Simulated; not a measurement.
**(Al,Mg,Zr)N: Al$_{14}$MgZrN$_{16}$**

A 32-atom cell of (Al,Mg,Zr)N started in the wurtzite structure, site fractions Al 0.875, Mg 0.062, Zr 0.062, short-range order -0.06 in the first shell of the mixed sites (0 is random, a negative value favours unlike neighbours), space group P1 at the end.

Methods: PBE (plane waves to 420 eV, PAW); HSE06 (plane waves to 420 eV, PAW). Geometries and values that name no level are of the first. Spin–orbit coupling is left out; PBE gaps are too small against experiment. Its k-point mesh 4×4×4, Fermi–Dirac width 0.01 eV. HSE06 ran on meshes of its own (3×3×3); its edges and gaps are taken over the mesh and over extra points off it, mostly where PBE has its edges.

- volume per atom = 11.06 Å³
- Al–N bonds = 1.915 Å on average, from 1.855 to 1.971 (56)
- N–Zr bonds = 2.053 Å on average, from 2.011 to 2.087 (4)
- Mg–N bonds = 2.047 Å on average, from 2.015 to 2.069 (4)
- PBE gap over the mesh and listed points off it = 3.72 eV
- HSE06 gap (3×3×3 mesh) = 5.02 eV

```
CELL_PARAMETERS angstrom
      0.00084    -5.51692    -5.06818
     -0.00111     5.50987    -5.06056
      6.34006     0.00241     5.06454
ATOMIC_POSITIONS crystal
  Al 0.66999 0.33472 0.50381
  Al 0.29323 0.46664 0.25801
  Al 0.79619 0.95507 0.24980
  Zr 0.42093 0.08816 0.99672
  Al 0.54542 0.70258 0.74543
  Al 0.03612 0.21217 0.74698
  Mg 0.16629 0.83130 0.49505
  Al 0.91578 0.58383 0.00190
  Al 0.20312 0.03987 0.25191
  Al 0.84418 0.16885 0.00055
  Al 0.33129 0.66036 0.99979
  Al 0.94886 0.78315 0.74530
  Al 0.08085 0.41771 0.50029
  Al 0.58542 0.91634 0.50042
  Al 0.71386 0.55023 0.25673
  Al 0.46040 0.29971 0.74660
  N  0.47551 0.14115 0.49755
  N  0.10499 0.27064 0.25345
  N  0.60002 0.76867 0.24745
  N  0.21610 0.88239 0.99824
  N  0.35055 0.52252 0.75044
  N  0.85501 0.01758 0.74967
  N  0.96511 0.63184 0.50278
  N  0.72262 0.38736 0.00139
  N  0.52264 0.36789 0.26572
  N  0.13963 0.47500 0.00236
  N  0.66036 0.96978 0.99729
  N  0.26409 0.12561 0.74863
  N  0.41067 0.72455 0.50507
  N  0.88806 0.22278 0.49546
  N  0.00685 0.84870 0.23374
  N  0.76586 0.59283 0.75146
```
